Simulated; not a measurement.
Start of a relaxation of tetragonal MoSi2 (0 0 1) on 3C silicon carbide (0 0 1) (film strained to the substrate, started from cuts of the bulks and a machine-learned relaxation), prepared with a machine-learned potential:

```
CELL_PARAMETERS angstrom
      3.09713     0.00000    -0.05373
      0.00000     3.09713    -0.02265
     -1.00460     0.56806    27.77788
ATOMIC_POSITIONS crystal
  C  0.99389 0.46782 0.11002
  C  0.44873 0.97590 0.02728
  C  0.06702 0.44620 0.26773
  C  0.53114 0.95900 0.18879
  C  0.14132 0.42880 0.42601
  C  0.60416 0.93390 0.34701
  Si 0.01259 0.96346 0.14959
  Si 0.47625 0.46931 0.07132
  Si 0.08519 0.94132 0.30699
  Si 0.54820 0.45413 0.22815
  Si 0.62216 0.42969 0.38532
  Mo 0.77375 0.02958 0.72910
  Si 0.15615 0.92963 0.46456
  Si 0.68414 0.02115 0.52843
  Mo 0.20778 0.53888 0.58111
  Si 0.73160 0.03608 0.63082
  Si 0.24984 0.53520 0.67794
  Si 0.29837 0.52425 0.78020
  Si 0.82193 0.02202 0.82699
  Mo 0.34850 0.51815 0.87860
  Si 0.87239 0.01933 0.92597
  Si 0.41115 0.47682 0.98555
```

The numbers are results of PBE (plane waves to 420 eV, PAW), not measurements. No spin–orbit coupling; the runs are not spin-polarised. Its k-point mesh 10×10×1, Fermi–Dirac width 0.05 eV.

Held fixed: cell quantities a, b, gamma; free forces relaxed under 0.04 eV/Å.

Task: What does it relax into, and how much energy is released?

Result: The energy falls by 0.748 eV, and the end has space group Cm.

```
CELL_PARAMETERS angstrom
      3.09707    -0.00008    -0.05706
     -0.00185     3.09464    -0.12621
     -1.03182    -0.35944    27.93036
ATOMIC_POSITIONS crystal
  C  0.98004 0.32470 0.11219
  C  0.43891 0.78485 0.02984
  C  0.05852 0.40111 0.26936
  C  0.51931 0.86296 0.19078
  C  0.13701 0.47719 0.42655
  C  0.59777 0.93924 0.34795
  Si 0.99981 0.84393 0.15173
  Si 0.46066 0.30600 0.07337
  Si 0.07815 0.92014 0.30867
  Si 0.53900 0.38206 0.23022
  Si 0.61737 0.45823 0.38719
  Mo 0.78739 0.12875 0.72646
  Si 0.15676 0.99619 0.46595
  Si 0.69078 0.03442 0.53332
  Mo 0.21601 0.55933 0.58349
  Si 0.73926 0.08178 0.63009
  Si 0.26332 0.60529 0.67824
  Si 0.31148 0.65225 0.77473
  Si 0.83550 0.17595 0.82287
  Mo 0.35881 0.69865 0.86957
  Si 0.88357 0.22271 0.91913
  Si 0.41681 0.26488 0.98578
```
